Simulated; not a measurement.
```yaml
crystal:
  lattice:
    - [4.70270, 0.00000, 0.00000]
    - [-2.35135, 4.07266, 0.00000]
    - [0.00000, 0.00000, 30.74417]
  atoms:
    - { symbol: Hg, position: [0.00000, 0.00000, 0.00011] }
    - { symbol: Te, position: [0.00000, 0.00000, 0.09410] }
    - { symbol: Hg, position: [0.33333, 0.66667, 0.12538] }
    - { symbol: Te, position: [0.33333, 0.66667, 0.21898] }
    - { symbol: Hg, position: [0.66667, 0.33333, 0.25019] }
    - { symbol: Te, position: [0.66667, 0.33333, 0.34386] }
    - { symbol: Hg, position: [0.00000, 0.00000, 0.37508] }
    - { symbol: Te, position: [0.00000, 0.00000, 0.46875] }
    - { symbol: Hg, position: [0.33333, 0.66667, 0.49996] }
    - { symbol: Te, position: [0.33333, 0.66667, 0.59364] }
    - { symbol: Hg, position: [0.66667, 0.33333, 0.62485] }
    - { symbol: Te, position: [0.66667, 0.33333, 0.71852] }
    - { symbol: Hg, position: [0.00000, 0.00000, 0.74974] }
    - { symbol: Te, position: [0.00000, 0.00000, 0.84339] }
    - { symbol: Hg, position: [0.33333, 0.66667, 0.87469] }
    - { symbol: Te, position: [0.33333, 0.66667, 0.96874] }
```

The numbers are results of PBE (plane waves to 420 eV, PAW), not measurements. Spin–orbit coupling is left out; with elements this heavy it can move edges by tenths of an eV. Its k-point mesh 12×12×2, Fermi–Dirac width 0.01 eV.

This stack holds a planar fault. Which, and at what energy?

1 × intrinsic fault in 3C of HgTe, layers hcccccch; about 29 mJ/m² each.
